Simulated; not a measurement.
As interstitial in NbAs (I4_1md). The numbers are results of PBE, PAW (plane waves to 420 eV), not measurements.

The input as run:

Input:
```yaml
crystal:
  lattice:
    - [10.42161315, 0.0, 0.0]
    - [0.0, 10.42161315, 0.0]
    - [0.0, 0.0, 11.74970547]
  atoms:
    - { symbol: Nb, position: [-0.0070697962, -0.0122840586, 0.5057033859] }
    - { symbol: Nb, position: [0.0003917847, 0.1659844308, 0.7499853466] }
    - { symbol: Nb, position: [0.165377312, 0.0034527307, 0.2477246485] }
    - { symbol: Nb, position: [0.1597091815, 0.165983118, 0.9894556681] }
    - { symbol: As, position: [-0.0028903127, -0.0031632687, 0.9162898884] }
    - { symbol: As, position: [-0.001715107, 0.1659922374, 0.1642099597] }
    - { symbol: As, position: [0.1654199776, -0.0032419406, 0.6695880154] }
    - { symbol: As, position: [0.1257324483, 0.1659900874, 0.4326291546] }
    - { symbol: Nb, position: [-0.0070567639, 0.344265645, 0.5057075031] }
    - { symbol: Nb, position: [0.0005110726, 0.5021483456, 0.7503875555] }
    - { symbol: Nb, position: [0.165372586, 0.3285274699, 0.2477445416] }
    - { symbol: Nb, position: [0.1667787219, 0.4981681253, 0.9993748409] }
    - { symbol: As, position: [-0.0028855385, 0.3351348748, 0.9162930465] }
    - { symbol: As, position: [0.0002213298, 0.4989512101, 0.167448151] }
    - { symbol: As, position: [0.165445234, 0.335203344, 0.6695765354] }
    - { symbol: As, position: [0.1675245331, 0.4987082092, 0.4172743641] }
    - { symbol: Nb, position: [0.001891007, 0.6659842944, 0.4988437177] }
    - { symbol: Nb, position: [0.0005034548, 0.8298217769, 0.7503881033] }
    - { symbol: Nb, position: [0.1669725205, 0.6659940398, 0.2491865678] }
    - { symbol: Nb, position: [0.1667719423, 0.8338003091, 0.9993709023] }
    - { symbol: As, position: [0.0006413473, 0.6659736678, 0.9192725875] }
    - { symbol: As, position: [0.0002118329, 0.8330230156, 0.1674368789] }
    - { symbol: As, position: [0.1679087381, 0.6659860467, 0.6671924126] }
    - { symbol: As, position: [0.1675118606, 0.8332844411, 0.4172693427] }
    - { symbol: Nb, position: [0.3333333333, 0.0024193766, 0.5017292092] }
    - { symbol: Nb, position: [0.3333333333, 0.1659700757, 0.745705662] }
    - { symbol: Nb, position: [0.5012893547, 0.0034527307, 0.2477246485] }
    - { symbol: Nb, position: [0.5069574852, 0.165983118, 0.9894556681] }
    - { symbol: As, position: [0.3333333333, -0.0009296503, 0.9139128265] }
    - { symbol: As, position: [0.3333333333, 0.1660387087, 0.1342339114] }
    - { symbol: As, position: [0.5012466891, -0.0032419406, 0.6695880154] }
    - { symbol: As, position: [0.5409342183, 0.1659900874, 0.4326291546] }
    - { symbol: Nb, position: [0.3333333333, 0.3295184276, 0.5016860468] }
    - { symbol: Nb, position: [0.3333333333, 0.5008890581, 0.7496944807] }
    - { symbol: Nb, position: [0.5012940806, 0.3285274699, 0.2477445416] }
    - { symbol: Nb, position: [0.4998879448, 0.4981681253, 0.9993748409] }
    - { symbol: As, position: [0.3333333333, 0.3329057551, 0.9138977647] }
    - { symbol: As, position: [0.3333333333, 0.4992851332, 0.1677189904] }
    - { symbol: As, position: [0.5012214327, 0.335203344, 0.6695765354] }
    - { symbol: As, position: [0.4991421336, 0.4987082092, 0.4172743641] }
    - { symbol: Nb, position: [0.3333333333, 0.6660130436, 0.4981306689] }
    - { symbol: Nb, position: [0.3333333333, 0.8310858016, 0.7496882304] }
    - { symbol: Nb, position: [0.4996941461, 0.6659940398, 0.2491865678] }
    - { symbol: Nb, position: [0.4998947243, 0.8338003091, 0.9993709023] }
    - { symbol: As, position: [0.3333333333, 0.6659928106, 0.9186073132] }
    - { symbol: As, position: [0.3333333333, 0.8326914222, 0.1677154929] }
    - { symbol: As, position: [0.4987579286, 0.6659860467, 0.6671924126] }
    - { symbol: As, position: [0.499154806, 0.8332844411, 0.4172693427] }
    - { symbol: Nb, position: [0.6737364628, -0.0122840586, 0.5057033859] }
    - { symbol: Nb, position: [0.666274882, 0.1659844308, 0.7499853466] }
    - { symbol: Nb, position: [0.8333333333, -0.0004114467, 0.2497821247] }
    - { symbol: Nb, position: [0.8333333333, 0.1659881811, 0.9967657709] }
    - { symbol: As, position: [0.6695569794, -0.0031632687, 0.9162898884] }
    - { symbol: As, position: [0.6683817736, 0.1659922374, 0.1642099597] }
    - { symbol: As, position: [0.8333333333, -0.0027606944, 0.6745613452] }
    - { symbol: As, position: [0.8333333333, 0.1659886695, 0.4215509228] }
    - { symbol: Nb, position: [0.6737234306, 0.344265645, 0.5057075031] }
    - { symbol: Nb, position: [0.6661555941, 0.5021483456, 0.7503875555] }
    - { symbol: Nb, position: [0.8333333333, 0.3323841882, 0.2497846292] }
    - { symbol: Nb, position: [0.8333333333, 0.5003871644, 1.0003660286] }
    - { symbol: As, position: [0.6695522051, 0.3351348748, 0.9162930465] }
    - { symbol: As, position: [0.6664453368, 0.4989512101, 0.167448151] }
    - { symbol: As, position: [0.8333333333, 0.3347318651, 0.6745733845] }
    - { symbol: As, position: [0.8333333333, 0.5039894134, 0.4146101159] }
    - { symbol: Nb, position: [0.6647756597, 0.6659842944, 0.4988437177] }
    - { symbol: Nb, position: [0.6661632119, 0.8298217769, 0.7503881033] }
    - { symbol: Nb, position: [0.8333333333, 0.6659841224, 0.2464071211] }
    - { symbol: Nb, position: [0.8333333333, 0.8315733483, 1.0003499514] }
    - { symbol: As, position: [0.6660253193, 0.6659736678, 0.9192725875] }
    - { symbol: As, position: [0.6664548337, 0.8330230156, 0.1674368789] }
    - { symbol: As, position: [0.8333333333, 0.6659768007, 0.6665446605] }
    - { symbol: As, position: [0.8333333333, 0.8279823274, 0.4146003964] }
    - { symbol: As, position: [0.3333333333, 0.1659297939, 0.3390767156] }
  host:
    repeats: [3, 3, 1]
    atoms:
      - { symbol: Nb, position: [0.0, 0.0, 0.4993831] }
      - { symbol: Nb, position: [0.0, 0.5, 0.7493831] }
      - { symbol: Nb, position: [0.5, 0.0, 0.2493831] }
      - { symbol: Nb, position: [0.5, 0.5, 0.9993831] }
      - { symbol: As, position: [0.0, 0.0, 0.9176169] }
      - { symbol: As, position: [0.0, 0.5, 0.1676169] }
      - { symbol: As, position: [0.5, 0.0, 0.6676169] }
      - { symbol: As, position: [0.5, 0.5, 0.4176169] }
basis:
  ecutwfc: 420
  ecutrho_ratio: 4
  xc_grid: 2
kpoints:
  mp_grid: { grid: [4, 4, 3], shift: [0.5, 0.5, 0.0] }
hamiltonian:
  xc: pbe
  dispersion: none
  pseudopotentials: { kind: paw }
scf:
  n_extra_bands: 112
  occupations: { method: fermi_dirac, width: 0.05 }
checkpoint:
  read: qp0m0.run
  write: qp0m0.mesh.run
  write_every: 1000
  write_wavefunctions: false
output:
  forces: true
  eigenvalues: true
  eigenstates:
    kpoints:
      - [0.0, 0.0, 0.0]
    e_range: [-1.0, 1.0]
    localisation: true
```

Program output, shortened and rounded:

```
WARN dft: RAYON_NUM_THREADS=8 ignored (pool sized by the plan → 8); use --threads N
Pseudopotentials: kind: paw
Pseudopotential: Nb, paw, valence charge 13
Pseudopotential: As, paw, valence charge 15
Functional definition: PBE
Crystal: 73 atoms, lattice volume = 1276.136 Å³
Basis set: ecut = 420 eV, 25019 PW (Γ), exchange–correlation on 144×144×160 points (8 copies of the dense FFT grid, shifted against one another)
Bands: 624, of which v1, the nominal top of the filled ones, is band 512 counted from 1 (511 counted from 0)
Symmetry: 2 space group operations
Space group: Pm (ITA 6), of the structure as read, at distance tolerance 1.1e-4 Å
k-points: 12 of 48 (time reversal used)
Initial density: read from a saved state, or passed on in memory by an earlier SCF of this step, an earlier step, the calling program or the single point that …
Stability of the state it starts from, as read at its close in the unpolarized treatment …
Initial wavefunctions: pseudopotential atomic-orbital guess
Eigensolver: davidson
Functional: x = pbe(κ = 0.804, μ = 0.219515), c = pbe(β = 0.066725)
WARN: concurrent solve slots capped 8 → 3 …
iter 1 solved again at ethr=1.68e-8 eV; its pass at ethr=3.10e-3 eV (dr2=1.72e-4 eV) is discarded
SCF iter   1: F=—  HF=-343604.397137 eV  |F-HF|=—  |Δ(HF+E_count)|=         —  Δρ=9.81e-7  dr2=4.63e-8  ethr=1.68e-8  ⟨swp⟩=3.0  Hψ=45472  notcnv=0
all-band conjugate gradients solve this SCF's bands
preconditioner: auto → Kerker (q_TF=auto, 2.630 Å⁻¹)
SCF iter   2: F=—  HF=-343604.398023 eV  |F-HF|=—  |Δ(HF+E_count)|=   8.86e-4  Δρ=6.57e-7  dr2=2.83e-8  ethr=4.53e-12  ⟨swp⟩=4.1  Hψ=35166  notcnv=0
SCF iter   3: F=-343604.398023 eV  HF=-343604.398023 eV  |F-HF|=7.57e-9  |Δ(HF+E_count)|=   1.63e-9  Δρ=2.59e-7  dr2=6.76e-9  ethr=2.77e-12  ⟨swp⟩=1.2  Hψ=19157  notcnv=0
SCF 1 converged in 3 iterations: F = -343604.398023 eV  dr2 = 6.76e-9
NSCF: frozen V_eff on 1 k-points
SCF converged after 3 iterations
Free energy (F): -343604.398023 eV
Harris-Foulkes:  -343604.398023 eV  (|F-HF|=7.57e-9)
Internal energy: -343604.119394 eV  (E = F + TS)
E sigma→0 (E₀):  -343604.258709 eV
Entropy (-TS):   -0.278630 eV (-3.817 meV/atom)
Fermi energy:    16.401046 eV
--- Per-component energies (eV) ---
  E_band       = -8985.917869
  E_kinetic    = 18077.557005
  E_local      = -80026.173358  (includes V_loc(G=0)·N_el)
  E_nonlocal   = -20481.773650
  E_hartree    = 39714.593896
  E_xc         = -9293.218064
  E_vxc        = -10662.417417  (∫ρ·V_xc dr)
  E_paw        = -178572.816353  (= ΣΔE_a)
  E_vpaw       = 4677.700360  (= ΣTr[D̂ρ^β])
  E_aug_tail   = 0.000526  (compensation charges beyond the density's cutoff)
  E_ewald      = -113022.289397
  E_smearing   = -0.278630  (= −TS)
  E_closure    = -0.000000  (closes the sum)
  Σ components = -343604.398023   (vs F -343604.398023, Δ=0.00e0)
  [band-id]    e_kinetic+e_local+e_nonlocal+2·e_hartree+e_vxc+e_vpaw+e_augmentation_tail = -8985.918740   (vs E_band -8985.917869, Δ=-8.71e-4)
--- Forces (eV/Å), atoms counted from 1 ---
  atom   1  Nb    -0.00097506    -0.00223639     0.00188684
  atom   2  Nb    -0.00182968     0.00057166    -0.00393823
  atom   3  Nb    -0.00384437    -0.00173642    -0.00009642
  atom   4  Nb     0.00086109     0.00029106     0.00064713
  atom   5  As    -0.00009668    -0.00151697     0.00133440
  atom   6  As    -0.00060295    -0.00035609     0.00075273
  atom   7  As    -0.00023469     0.00017858    -0.00054444
  atom   8  As     0.00257753    -0.00040175    -0.00151813
  atom   9  Nb    -0.00272737     0.00200170     0.00210444
  atom  10  Nb     0.00055977    -0.00019004    -0.00004129
  atom  11  Nb    -0.00181408     0.00077737    -0.00008694
  atom  12  Nb     0.00146476     0.00058870     0.00030612
  atom  13  As    -0.00013836     0.00141128     0.00100673
  atom  14  As    -0.00047969    -0.00014161    -0.00018628
  atom  15  As    -0.00179954     0.00014912     0.00015247
  atom  16  As    -0.00056678     0.00047450     0.00106800
  atom  17  Nb     0.00239640     0.00075804     0.00005851
  atom  18  Nb    -0.00015072    -0.00143332     0.00050877
  atom  19  Nb     0.00025139    -0.00037679     0.00056045
  atom  20  Nb     0.00167931    -0.00036881     0.00067102
  atom  21  As     0.00063793     0.00107189    -0.00065355
  atom  22  As    -0.00020821    -0.00009235     0.00021494
  atom  23  As    -0.00256926     0.00017524    -0.00152275
  atom  24  As    -0.00092901    -0.00124339     0.00117172
  atom  25  Nb     0.00000000     0.00184558    -0.00536693
  atom  26  Nb     0.00000000     0.00115166     0.00143446
  atom  27  Nb     0.00384437    -0.00173642    -0.00009642
  atom  28  Nb    -0.00086109     0.00029106     0.00064713
  atom  29  As    -0.00000000    -0.00143532    -0.00089482
  atom  30  As    -0.00000000    -0.00051342    -0.00696210
  atom  31  As     0.00023469     0.00017858    -0.00054444
  atom  32  As    -0.00257753    -0.00040175    -0.00151813
  atom  33  Nb    -0.00000000    -0.00103738    -0.00313385
  atom  34  Nb    -0.00000000    -0.00178538    -0.00062427
  atom  35  Nb     0.00181408     0.00077737    -0.00008694
  atom  36  Nb    -0.00146476     0.00058870     0.00030612
  atom  37  As     0.00000000    -0.00038478    -0.00003105
  atom  38  As    -0.00000000     0.00018858    -0.00016335
  atom  39  As     0.00179954     0.00014912     0.00015247
  atom  40  As     0.00056678     0.00047450     0.00106800
  atom  41  Nb    -0.00000000    -0.00216753    -0.00076904
  atom  42  Nb     0.00000000     0.00244556     0.00048264
  atom  43  Nb    -0.00025139    -0.00037679     0.00056045
  atom  44  Nb    -0.00167931    -0.00036881     0.00067102
  atom  45  As     0.00000000    -0.00077302     0.00026890
  atom  46  As    -0.00000000     0.00058212    -0.00126635
  atom  47  As     0.00256926     0.00017524    -0.00152275
  atom  48  As     0.00092901    -0.00124339     0.00117172
  atom  49  Nb     0.00097506    -0.00223639     0.00188684
  atom  50  Nb     0.00182968     0.00057166    -0.00393823
  atom  51  Nb     0.00000000     0.00260118     0.00086806
  atom  52  Nb    -0.00000000    -0.00015633    -0.00184508
  atom  53  As     0.00009668    -0.00151697     0.00133440
  atom  54  As     0.00060295    -0.00035609     0.00075273
  atom  55  As    -0.00000000     0.00070331    -0.00143805
  atom  56  As    -0.00000000     0.00043854    -0.00410793
  atom  57  Nb     0.00272737     0.00200170     0.00210444
  atom  58  Nb    -0.00055977    -0.00019004    -0.00004129
  atom  59  Nb    -0.00000000    -0.00159498     0.00132746
  atom  60  Nb     0.00000000    -0.00076821    -0.00029703
  atom  61  As     0.00013836     0.00141128     0.00100673
  atom  62  As     0.00047969    -0.00014161    -0.00018628
  atom  63  As    -0.00000000    -0.00065091    -0.00355983
  atom  64  As     0.00000000    -0.00063081     0.00119221
  atom  65  Nb    -0.00239640     0.00075804     0.00005851
  atom  66  Nb     0.00015072    -0.00143332     0.00050877
  atom  67  Nb    -0.00000000     0.00007156    -0.00005505
  atom  68  Nb    -0.00000000     0.00089158     0.00067580
  atom  69  As    -0.00063793     0.00107189    -0.00065355
  atom  70  As     0.00020821    -0.00009235     0.00021494
  atom  71  As     0.00000000     0.00059555     0.00021399
  atom  72  As     0.00000000     0.00042282     0.00226580
  atom  73  As     0.00000000     0.00325164     0.01406040
  max |Σ_I F_I| component: 1.25e-5 eV/Å
--- Band table (eV; the first three rows and the last of 12) ---
  k-point 0: bands = [bands 501 to 522 of 624] ["15.5823", "15.5951", "15.6768", "15.6869", "15.7296", "15.8033", "15.8315", "15.8933", "15.9512", "16.3282", "16.3873", "16.4004", "16.4449", "16.4690", "16.5503", "16.6962", "16.7844", "16.7979", "16.8497", "16.8963", "16.9275", "16.9375"]
  k-point 1: bands = [bands 501 to 522 of 624] ["15.6556", "15.7142", "15.7743", "15.8364", "15.8602", "15.8837", "15.9179", "15.9738", "16.0202", "16.2126", "16.2978", "16.3437", "16.4004", "16.4474", "16.4656", "16.5386", "16.5557", "16.7724", "16.8384", "16.9033", "16.9950", "17.0502"]
  k-point 2: bands = [bands 501 to 522 of 624] ["15.6556", "15.7142", "15.7743", "15.8365", "15.8602", "15.8837", "15.9179", "15.9737", "16.0202", "16.2126", "16.2976", "16.3438", "16.4004", "16.4473", "16.4657", "16.5385", "16.5558", "16.7724", "16.8384", "16.9034", "16.9951", "17.0502"]
  k-point 11: bands = [bands 501 to 522 of 624] ["15.5123", "15.5342", "15.5637", "15.5778", "15.6074", "15.6253", "15.6295", "15.6803", "15.7364", "16.3501", "16.3970", "16.4578", "16.5670", "16.6347", "16.6394", "16.7172", "16.7516", "16.7929", "16.8126", "16.8666", "16.8855", "16.9024"]
```
